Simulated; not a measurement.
Consider the surface energy of the Li5C36 stack, the mean of its two faces, with the listed reservoirs for the atoms in excess. Counted so, it holds the energy of putting five layers of Li between the carbon sheets as well as the cost of the two faces, so a negative value doesn't mean that making a face gains energy. Reaction: 36 C (graphite) + 5 Li (bcc) → cell A.

Cell A: a stack of composition Li5C36 on the in-plane vectors of C (graphite, P6₃/mmc) (0001), but not a cut of that crystal, 41 atoms, hexagonal cell of 4.27 Å (15.8 Å²), symmetry P6/mmm within 0.02 Å, 18.2 Å thick under 14 Å of vacuum, so it may be strained; planes from bottom to top: C6 | Li | C6 | Li | C6 | Li | C6 | Li | C6 | Li | C6; foreign atoms: Li bound to 12 C at 2.30–2.31 Å; three times Li bound to 12 C at 2.31–2.32 Å; Li bound to 12 C at 2.30–2.32 Å; a model cell; spin state with PBE: no moments, k-point mesh 6×6×1.
```xyz
41
Lattice="4.2695 0.0000 0.0000 -2.1347 3.6975 0.0000 0.0000 0.0000 32.4607" Properties=species:S:1:pos:R:3 pbc="T T T"
C      0.0002    -0.0003     7.1339
C      1.4230    -0.0003     7.1339
C     -0.0003     2.4650     7.1339
C      1.4235     2.4650     7.1339
C      2.1349     1.2328     7.1339
C     -0.7117     1.2328     7.1339
C     -0.0006     0.0011    10.7713
C      1.4238     0.0011    10.7713
C      0.0013     2.4650    10.7713
C      1.4219     2.4650    10.7713
C      2.1341     1.2314    10.7713
C     -0.7109     1.2314    10.7713
C     -0.0006     0.0010    14.4168
C      1.4238     0.0010    14.4168
C      0.0012     2.4650    14.4168
C      1.4220     2.4650    14.4168
C      2.1341     1.2315    14.4168
C     -0.7110     1.2315    14.4168
C     -0.0006     0.0010    18.0436
C      1.4238     0.0010    18.0436
C      0.0012     2.4650    18.0436
C      1.4220     2.4650    18.0436
C      2.1341     1.2315    18.0436
C     -0.7110     1.2315    18.0436
C     -0.0006     0.0011    21.6891
C      1.4238     0.0011    21.6891
C      0.0013     2.4650    21.6891
C      1.4219     2.4650    21.6891
C      2.1341     1.2314    21.6891
C     -0.7109     1.2314    21.6891
C      0.0002    -0.0003    25.3275
C      1.4230    -0.0003    25.3275
C     -0.0003     2.4650    25.3275
C      1.4235     2.4650    25.3275
C      2.1349     1.2328    25.3275
C     -0.7117     1.2328    25.3275
Li    -1.4232     2.4650     8.9598
Li    -1.4232     2.4650    12.5877
Li    -1.4232     2.4650    16.2302
Li    -1.4232     2.4650    19.8727
Li    -1.4232     2.4650    23.5011
```

Reference: C (graphite, P6₃/mmc), 12 atoms in the cell, the relaxed perfect crystal repeated, atoms not moved again, k-point mesh 6×6×3 on the run's own vectors.

Reference: Li (bcc, Im-3m), 1 atom in the cell, k-point mesh 24×24×24 on the run's own vectors. Conventional cell: a = 3.322 Å, b = 3.322 Å, c = 3.322 Å, α = 90.00°, β = 90.00°, γ = 90.00°.

All numbers come from an electronic-structure code, plane waves with PAW, the program's default PAW set, cutoff 420 eV, 500 eV for r2SCAN. The structures are at rest with PBE+D3(BJ), within the held lattices; other levels are single points on them. Neutral cells; Fermi-Dirac smearing of at most 0.10 eV in the solids, energies taken to zero width. The lattices are those relaxed with PBE+D3(BJ) or held as stated, so at other levels the solids can be strained, which adds to the spread. Larger cells are relaxed from a start prepared with the learned potential CHGNet, on a coarser mesh till forces fall under 0.03 eV/Å, which some starts already meet. A dispersion term (D3(BJ), or D4 for r2SCAN) was computed beside these levels and is taken off wherever the name lacks it. No zero-point or thermal terms. The structures are the rest points that the relaxations reached, not proven lowest. No correction for cell size. Cell A has symmetry P6/mmm within 0.02 Å and got no random move, so less symmetric positions, which may lie lower, weren't tried.

Q: Predict the value from r2SCAN+D4.

A: -0.24 J/m², for 36 C (graphite) + 5 Li (bcc) → cell A.

Q: How does the value move with the functional?

A: 
| Method | value (J/m²) | less r2SCAN+D4 |
|---|---|---|
| PBE | -0.35 | -0.11 |
| PBE+D3(BJ) | 0.13 | 0.37 |
| r2SCAN | -0.53 | -0.29 |

The levels shown span 0.66 J/m², from r2SCAN (-0.53) to PBE+D3(BJ) (0.13). They disagree on the sign.
